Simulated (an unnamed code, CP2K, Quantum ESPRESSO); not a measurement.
# GaSb (F-43m, 2 atoms in the cell) computed with different codes at matched settings

Zone-centre phonon calculation without LO–TO splitting: the highest frequency is that of the transverse optical modes.

```xyz
2
Lattice="0.0000 3.0557 3.0557 3.0557 0.0000 3.0557 3.0557 3.0557 0.0000" Properties=species:S:1:pos:R:3 pbc="T T T"
Ga     0.0000     0.0000     0.0000
Sb     4.5836     4.5836     4.5836
```

Shared settings, as the unnamed code writes them: kpoints.mp_grid.grid = 9 9 9; scf.occupations.method = gaussian; scf.occupations.width = 0.0073 Ry. Potentials and cutoffs stand in the table.

| code | model | highest zone-centre frequency (cm⁻¹) | cutoff |
|---|---|---|---|
| CP2K | PBE, GPW, DZVP-MOLOPT-SR-GTH basis, GTH-PBE potentials (GTH_POTENTIALS) | 268 | grid 600 Ry |
| Quantum ESPRESSO | PBE, PSlibrary PAW (PBE) pseudopotentials | 224 | 70 Ry |
| unnamed code | PBE, PAW files | 222 | 30.9 Ry |

On the unnamed code's run: spin-orbit coupling is off.

The two plane-wave codes nearly agree (224 and 222 cm⁻¹), while CP2K's 268 cm⁻¹ stands far above them. Its grid, basis and displacement step were not tested for convergence, so this excess may be numerical and is no measure of how far converged codes differ.

CP2K uses small atom-centred bases, whose incompleteness enters pressures, forces and empty levels differently from a plane-wave cutoff.

The starting cell comes from a database of computed structures (which also holds hypothetical and non-ambient phases and stackings), without a prior relaxation at this level. Its lattice was rescaled by a random factor within 2.5 % of one.

Keys are those of the unnamed code.
